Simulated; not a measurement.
Step 2 of the relaxation of Li on the Zn site + 1 H in wurtzite ZnO, charge 0: positions (Å) and forces (eV/Å). Level of theory: PBE, PAW (plane waves to 420 eV). 2×2×2 shifted k-points, no spin polarisation. The relaxation began from host sites, with small random moves. Other starts of this defect can end lower.

```
97
Lattice="9.8385 0.0000 0.0000 0.0000 11.3605 0.0000 0.0000 0.0000 10.5876" Properties=species:S:1:pos:R:3:forces:R:3 pbc="T T T"
Li    -0.0048     1.8780     5.2512    0.0902   -0.4713    0.3155
Zn    -0.0197     3.7338     2.5719    0.1638   -0.7066   -1.4792
Zn     1.6748     0.9142     2.6267   -0.3036    0.2276    0.3963
Zn     1.7554     4.7888     5.3437    0.9920   -0.4300    0.7186
O     -0.0358     1.8506     1.9499    0.6500    0.5185    0.1666
O     -0.0246     3.8667     4.6338    0.3332    0.6599   -0.2566
O      1.6431     0.9750     4.6122   -0.2315   -0.4268   -0.1139
O      1.6462     4.7276     2.0181   -0.3452   -0.1012    0.2043
Zn    -0.0051     1.8775    10.5477   -0.0325   -0.0771   -0.2479
Zn    -0.0291     3.7750     7.9321    0.1944   -0.5149    0.0047
Zn     1.6487     0.9841     7.9176   -0.7609    0.0636   -0.2871
Zn     1.6424     4.7265    10.5803   -0.0258   -0.0134   -0.0652
O     -0.0150     1.9314     7.2585    0.0443   -0.1112    0.2220
O     -0.0014     3.7906     9.9503   -0.0148    0.1333    0.0947
O      1.6409     0.9407     9.9147    0.0311   -0.0279    0.2816
O      1.6624     4.7152     7.3428   -0.3479    0.4167   -0.4999
Zn    -0.0025     7.5923     5.2972   -0.1143    0.2101    0.0965
Zn    -0.0041     9.4777     2.6271   -0.0965    0.0759    0.1443
Zn     1.6404     6.6277     2.6425    0.1075    0.0996   -0.2138
Zn     1.6294    10.4030     5.2647   -0.0419    0.7880    0.1253
O      0.0043     7.5708     2.0123   -0.0548   -0.0758    0.0910
O     -0.0172     9.4823     4.6737    0.1232   -0.4502   -0.3808
O      1.6320     6.6121     4.6562   -0.1678   -0.0626   -0.0729
O      1.6341    10.4096     1.9923    0.0156   -0.2336   -0.1379
Zn     0.0002     7.5726    10.5927    0.0121    0.0786   -0.0547
Zn    -0.0019     9.4724     7.9316    0.0328    0.2781   -0.0824
Zn     1.6427     6.6401     7.9533   -0.0012   -0.0759    0.0666
Zn     1.6322    10.4088    10.5643   -0.0090    0.0934   -0.0378
O      0.0059     7.5754     7.3017   -0.0636   -0.1700   -0.0585
O     -0.0063     9.4576     9.9348    0.0133   -0.0654    0.0811
O      1.6431     6.6274     9.9592   -0.0402   -0.0314   -0.0207
O      1.6333    10.4461     7.2859    0.0823   -0.3556    0.0263
Zn     3.2229     1.8524     5.2601    0.1153   -0.0671    0.2911
Zn     3.2851     3.7672     2.6430    0.0803   -0.0864   -0.1861
Zn     4.9224     0.9387     2.6447    0.0430    0.0544   -0.0411
Zn     4.9182     4.7402     5.3013    0.0466   -0.1275    0.0188
O      3.2784     1.8841     1.9840    0.1222    0.1093   -0.0449
O      3.3153     3.7537     4.6231   -0.3605    0.4068    0.3278
O      4.9153     0.9430     4.6444   -0.1192   -0.0834    0.0279
O      4.9168     4.7303     2.0033   -0.0152    0.0877    0.0301
Zn     3.2720     1.8877    10.5707    0.0453   -0.0701   -0.0650
Zn     3.2743     3.7756     7.9438    0.2395   -0.1458    0.1494
Zn     4.9220     0.9360     7.9242   -0.1347    0.1337    0.0420
Zn     4.9260     4.7350    10.5853   -0.0826   -0.0810   -0.0212
O      3.2604     1.9065     7.3152    0.5248   -0.0192   -0.3439
O      3.2755     3.7881     9.9506    0.0761    0.0497    0.0646
O      4.9236     0.9415     9.9370   -0.1088    0.0045   -0.0095
O      4.9169     4.7268     7.3051    0.0439    0.0814   -0.0928
Zn     3.2855     7.5727     5.2888    0.0983    0.2672    0.0735
Zn     3.2776     9.4740     2.6353   -0.0037    0.0229    0.0429
Zn     4.9245     6.6250     2.6437   -0.0212   -0.0069   -0.0446
Zn     4.9160    10.4095     5.2861    0.0484    0.0303   -0.0194
O      3.2818     7.5755     2.0030   -0.0517   -0.0987    0.1495
O      3.2642     9.4720     4.6474    0.1486   -0.3132   -0.0596
O      4.9174     6.6268     4.6541    0.0292   -0.0440   -0.0212
O      4.9143    10.4095     2.0028    0.0281   -0.0396   -0.0254
Zn     3.2779     7.5741    10.5955    0.0627    0.0749   -0.1155
Zn     3.2739     9.4695     7.9272   -0.1421    0.2131    0.0010
Zn     4.9120     6.6259     7.9423    0.0728   -0.0324    0.0108
Zn     4.9131    10.4153    10.5798    0.0343    0.0232   -0.0096
O      3.2809     7.5752     7.3005   -0.0605   -0.0821   -0.1337
O      3.2774     9.4671     9.9389    0.0037   -0.1092    0.0025
O      4.9184     6.6213     9.9459   -0.0035    0.0803    0.0075
O      4.9149    10.4117     7.2908    0.0226   -0.0880   -0.0222
Zn     6.5272     1.8709     5.2931    0.6335   -0.3310    0.0012
Zn     6.5384     3.7675     2.6444   -0.0079   -0.0950   -0.2592
Zn     8.2268     0.9719     2.6514   -0.4447   -0.3609    0.3541
Zn     8.1147     4.6984     5.3393   -1.2870    0.2556    0.6893
O      6.5568     1.8886     1.9874   -0.0385    0.0365    0.0523
O      6.5356     3.7519     4.6187    0.1285    0.3177    0.3365
O      8.2366     0.9712     4.6332   -0.5315    0.2222   -0.0067
O      8.1942     4.7329     2.0068    0.1283   -0.0711    0.2881
Zn     6.5567     1.8842    10.5762    0.1072   -0.0920   -0.0347
Zn     6.5648     3.7795     7.9477   -0.2920   -0.2254    0.1686
Zn     8.1834     0.9313     7.8889    0.7187    0.4317    0.0209
Zn     8.1987     4.7323    10.5912   -0.0253   -0.0739   -0.1703
O      6.5659     1.8884     7.3221   -0.3797    0.1994   -0.3111
O      6.5555     3.7838     9.9568    0.0708    0.1060   -0.0312
O      8.1945     0.9437     9.9168   -0.0767   -0.0548    0.1095
O      8.1675     4.7214     7.3203    0.2144    0.3763   -0.2852
Zn     6.5644     7.5785     5.2969   -0.0512    0.1200   -0.0143
Zn     6.5644     9.4705     2.6438   -0.0152    0.1111    0.0284
Zn     8.1882     6.6277     2.6466   -0.0214    0.1436   -0.1432
Zn     8.2193    10.4766     5.2363   -0.2206    0.2013    0.3446
O      6.5594     7.5778     2.0052    0.0155   -0.1271   -0.0054
O      6.5647     9.4585     4.6512   -0.0057   -0.0237    0.0022
O      8.2065     6.6010     4.6535    0.1927   -0.3427    0.0566
O      8.1898    10.4090     1.9858    0.0775   -0.0014    0.0625
Zn     6.5570     7.5784    10.5801   -0.0359    0.0594    0.0050
Zn     6.5665     9.4663     7.9288   -0.0093    0.1384   -0.0237
Zn     8.1959     6.6338     7.9564   -0.0063    0.0365   -0.0650
Zn     8.1876    10.4130    10.5705    0.0597    0.1529   -0.0225
O      6.5558     7.5751     7.2926    0.0391   -0.1523    0.0429
O      6.5547     9.4676     9.9355   -0.0809   -0.1178    0.0294
O      8.1996     6.6268     9.9528   -0.0101   -0.0297    0.0153
O      8.1910    10.4282     7.3128    0.0209   -0.4552   -0.3631
H     -0.0226     4.7789     4.2524    0.1172    0.2583    0.1184
```

The cell's energy here lies 0.75 eV above the relaxed end, reached after 10 steps.
